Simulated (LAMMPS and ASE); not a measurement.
Interatomic potentials scored against PBE on 5 thermal frames of Ta (bcc), 54 atoms, from DFT MD at 2060 K and 0 GPa (started from the crystal; by its diffusion the run was solid).

Reference: DFT, PBE, plane waves, the unnamed code's default PAW set, run with the unnamed code at one k-point, whose own sampling error enters the misses (most for metals); rms force 1.23 eV/Å, static pressure -1.4 GPa, which carries the basis error of a finite cutoff. Potentials ran in LAMMPS and ASE. The MPtrj networks were trained on PBE and PBE+U, and their training set holds relaxations of crystals, many of these compositions among them. Potentials trained on another functional, or fitted to measurement, also carry the gap between that and the reference.

- EAM-type CuTa.eam.alloy: classical MD, LAMMPS pair style eam/alloy, file CuTa.eam.alloy
- SNAP Ta06A.snap: classical MD, LAMMPS pair style snap, file Ta06A.snap
- fitted Lennard-Jones: Lennard-Jones 12-6 pair potential, with sigma and epsilon fitted to these very forces
- CHGNet 0.3.0: CHGNet 0.3.0, trained on MPtrj (PBE and PBE+U)
- SevenNet-0: SevenNet-0, trained on MPtrj
- CHGNet r2SCAN: CHGNet transfer-learned on r2SCAN data
- MEAM library.meam-Ta: classical MD, LAMMPS pair style meam, file library.meam (library.meam-Ta)
- SevenNet-l3i5: SevenNet-l3i5, trained on MPtrj
- Ta_param.pod: classical MD, LAMMPS pair style pod, file Ta_param.pod

### Question
Which of these can stand in for the reference forces here, and which do worse than predicting no force at all?

### Answer
Best of all: SevenNet-l3i5, 19 % of the rms force. Best of those that run as cheap classical or fitted potentials: SNAP Ta06A.snap, 20 %. At about 20 % or less: SevenNet-l3i5 and SNAP Ta06A.snap. Worse than zero force: MEAM library.meam-Ta. All, as per cent of the rms force: SevenNet-l3i5 19, SNAP Ta06A.snap 20, EAM-type CuTa.eam.alloy 25, Ta_param.pod 29, SevenNet-0 32, CHGNet 0.3.0 34, fitted Lennard-Jones 42, CHGNet r2SCAN 63, MEAM library.meam-Ta 107.

Caution: the potential MEAM library.meam-Ta is a first-neighbour MEAM set with a 4 Å cutoff, used here without a parameter file and away from the static properties it was fitted to.
